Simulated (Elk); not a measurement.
## Worked example: self-consistent single point of Fe3PdN (Pm-3m, 5 atoms in the cell) in Elk

Method: PBEsol, all-electron FP-LAPW, Elk's shipped species files, APW+lo basis with extra local orbitals (Elk).

The input file:

```
tasks
  0

xctype
  22

spinpol
  .true.

reducebf
  0.8

rgkmax
  8.0

gmaxvr
  16.0

nxlo
  2

lorbcnd
  .true.

rmtscf
  0.81

lmaxi
  2

nempty
  10

swidth
  0.00183747

maxscl
  100

avec
    7.2758802168    0.0000000000    0.0000000000
    0.0000000000    7.2758802168    0.0000000000
    0.0000000000    0.0000000000    7.2758802168

sppath
  'species/'

atoms
  3
  'Fe.in'
  3
  0.5000000000  0.0000000000  0.5000000000    0.0 0.0 -4.0
  0.0000000000  0.5000000000  0.5000000000    0.0 0.0 -4.0
  0.5000000000  0.5000000000  0.0000000000    0.0 0.0 -4.0
  'Pd.in'
  1
  0.0000000000  0.0000000000  0.0000000000    0.0 0.0 0.0
  'N.in'
  1
  0.5000000000  0.5000000000  0.5000000000    0.0 0.0 0.0

ngridk
  6 6 6
```

The program printed (abridged):

```
│ Elk code version 10.2.4 │

All units are atomic (Hartree, Bohr, etc.)

│ Ground-state run starting from atomic densities │

Lattice vectors :
   7.275880217       0.000000000       0.000000000
   0.000000000       7.275880217       0.000000000
   0.000000000       0.000000000       7.275880217

Unit cell volume      :    385.1736969
Brillouin zone volume :   0.6439957231

Muffin-tin inner radius fraction :   0.1000000000E-01

Nuclei treated as point charges

Species :    1 (Fe)
 parameters loaded from : Fe.in
 name : iron
 nuclear charge    :   -26.00000000
 electronic charge :    26.00000000
 atomic mass :    101799.2074
 muffin-tin radius :    1.944000000
 number of radial points in muffin-tin :    497
 atomic positions (lattice), magnetic fields (Cartesian) :
   1 :   0.50000000  0.00000000  0.50000000    0.00000000  0.00000000 -4.00000000
   2 :   0.00000000  0.50000000  0.50000000    0.00000000  0.00000000 -4.00000000
   3 :   0.50000000  0.50000000  0.00000000    0.00000000  0.00000000 -4.00000000

Species :    2 (Pd)
 parameters loaded from : Pd.in
 name : palladium
 nuclear charge    :   -46.00000000
 electronic charge :    46.00000000
 atomic mass :    193991.7925
 muffin-tin radius :    2.106000000
 number of radial points in muffin-tin :    497
 atomic positions (lattice), magnetic fields (Cartesian) :
   1 :   0.00000000  0.00000000  0.00000000    0.00000000  0.00000000  0.00000000

Species :    3 (N)
 parameters loaded from : N.in
 name : nitrogen
 nuclear charge    :   -7.000000000
 electronic charge :    7.000000000
 atomic mass :    25532.65214
 muffin-tin radius :    1.458000000
 number of radial points in muffin-tin :    297
 atomic positions (lattice), magnetic fields (Cartesian) :
   1 :   0.50000000  0.50000000  0.50000000    0.00000000  0.00000000  0.00000000

Total number of atoms per unit cell :    5

Spin treatment :
 spin-polarised
   [... lines left out ...]
Maximum |G| for potential and density :    16.00000000
 potential will be trimmed for |G| > 2 gkmax
Constant for pseudocharge density :    8
Radial integration step length :    4

G-vector grid sizes :     40    40    40
Number of G-vectors :    26745

Maximum angular momentum used for
 APW functions                      :    8
 outer part of muffin-tin           :    6
 inner part of muffin-tin           :    2

Total nuclear charge    :   -131.0000000
Total core charge       :    60.00000000
Total valence charge    :    71.00000000
Total excess charge     :    0.000000000
Total electronic charge :    131.0000000

Effective Wigner radius, rₛ :   0.8887212658

Number of empty states         :   50
Total number of valence states :  172
Total number of core states    :   60

Conduction state local-orbitals added automatically
Total number of local-orbitals :  398

Exchange-correlation functional :     22     0     0
 PBEsol, Phys. Rev. Lett. 100, 136406 (2008)
 gradient requirement :    1
 generalised gradient approximation (GGA)

Smearing type :    3
 Fermi-Dirac
Smearing width :   0.1837470000E-02
Effective electronic temperature (K) :    580.2271348

Mixing type :    3
 Broyden mixing, J. Phys. A: Math. Gen. 17, L317 (1984)

Kohn-Sham potential initialised from atomic data
│ Self-consistent loop started │
│ Loop number : 1 │
 total energy                :     -8880.83500811
 total moment                :    4.919026123
│ Loop number : 2 │
 total energy                :     -8882.14228225
 total moment                :    5.782082845
RMS change in Kohn-Sham potential (target) :    2.940553671     (  0.1000000000E-05)
Absolute change in total energy (target)   :    1.307274142     (  0.1000000000E-03)
│ Loop number : 3 │
 total energy                :     -8882.58350047
 total moment                :    4.900602187
RMS change in Kohn-Sham potential (target) :    3.001332309     (  0.1000000000E-05)
Absolute change in total energy (target)   :   0.7680367603     (  0.1000000000E-03)
│ Loop number : 4 │
 total energy                :     -8881.27367009
 total moment                :    5.082432892
RMS change in Kohn-Sham potential (target) :    2.926766666     (  0.1000000000E-05)
Absolute change in total energy (target)   :    1.117821189     (  0.1000000000E-03)
│ Loop number : 5 │
 total energy                :     -8893.32331481
   [... lines left out ...]
 total moment                :   -8.082159279
RMS change in Kohn-Sham potential (target) :   0.3539084745E-05 (  0.1000000000E-05)
Absolute change in total energy (target)   :   0.9191457684E-04 (  0.1000000000E-03)
│ Loop number : 36 │
 total energy                :     -8914.30713901
 total moment                :   -8.082472181
RMS change in Kohn-Sham potential (target) :   0.1037183998E-05 (  0.1000000000E-05)
Absolute change in total energy (target)   :   0.8584511670E-04 (  0.1000000000E-03)
│ Loop number : 37 │
 total energy                :     -8914.30706468
 total moment                :   -8.082479518
RMS change in Kohn-Sham potential (target) :   0.1159231036E-05 (  0.1000000000E-05)
Absolute change in total energy (target)   :   0.5286739361E-04 (  0.1000000000E-03)
│ Loop number : 38 │
 total energy                :     -8914.30713200
 total moment                :   -8.082677053
RMS change in Kohn-Sham potential (target) :   0.4976165331E-06 (  0.1000000000E-05)
Absolute change in total energy (target)   :   0.5409647747E-04 (  0.1000000000E-03)
Convergence targets achieved

│ Loop number : 39 │

Energies :
 Fermi                       :     0.400872167444
 sum of eigenvalues          :     -5238.67662289
 electron kinetic            :      9187.16068262
 core electron kinetic       :      8583.26559440
 Coulomb                     :     -17788.6544334
 Coulomb potential           :     -14015.6672522
 nuclear-nuclear             :     -1110.28626195
 electron-nuclear            :     -19341.0690907
 Hartree                     :      2662.70091924
 Madelung                    :     -10780.8208073
 xc potential                :     -409.771167668
 xc effective B-field        :    -0.398255661185
 external B-field            :      0.00000000000
 exchange                    :     -305.689259253
 correlation                 :     -7.12270493215
 electron entropic           :    -0.140149469656E-02
 total energy                :     -8914.30711646
 (external B-field energy excluded from total)

Density of states at Fermi energy :    127.6157576
 (states/Hartree/unit cell)

Estimated indirect band gap :   0.6987688138E-03
 from k-point     12 to k-point      3
Estimated direct band gap   :   0.3901590804E-02
 at k-point      5

Charges :
 core                        :    60.00000000
 valence                     :    71.00000000
 interstitial                :    10.09379988
 muffin-tins (core leakage)
  species :    1 (Fe)
   atom    1                 :    23.91570051     (  0.3667004478E-09)
   atom    2                 :    23.91570051     (  0.3667004478E-09)
   atom    3                 :    23.91570051     (  0.3667004478E-09)
  species :    2 (Pd)
   atom    1                 :    43.64348710     (  0.4891344751E-06)
  species :    3 (N)
   atom    1                 :    5.515611501     (  0.6894783630E-05)
 total in muffin-tins        :    120.9062001
 total calculated charge     :    131.0245046
 total charge                :    131.0000000
 error                       :   0.2450462310E-01

Moments :
 interstitial                :  -0.1081810465
 muffin-tins
  species :    1 (Fe)
   atom    1                 :   -2.507375842
   atom    2                 :   -2.507375842
   atom    3                 :   -2.507375842
  species :    2 (Pd)
   atom    1                 :  -0.4373372451
  species :    3 (N)
   atom    1                 :  -0.1507940981E-01
 total in muffin-tins        :   -7.974544181
 total moment                :   -8.082725227

│ Self-consistent loop stopped │
```

The run converged in 39 iterations. The count includes the last loop, which Elk runs after its targets are met.

The starting cell comes from a database of computed structures (which also holds hypothetical and non-ambient phases and stackings), without a prior relaxation at this level. The magnetic order is the one reached from the typed start; others were not searched systematically. Values depend on the basis (sphere radii, cutoffs, local orbitals), which need not be converged. The log's line on a gap gives a spacing of levels on this mesh, which the program prints for metals too.

Cost on one core of a shared machine: roughly 8 min.
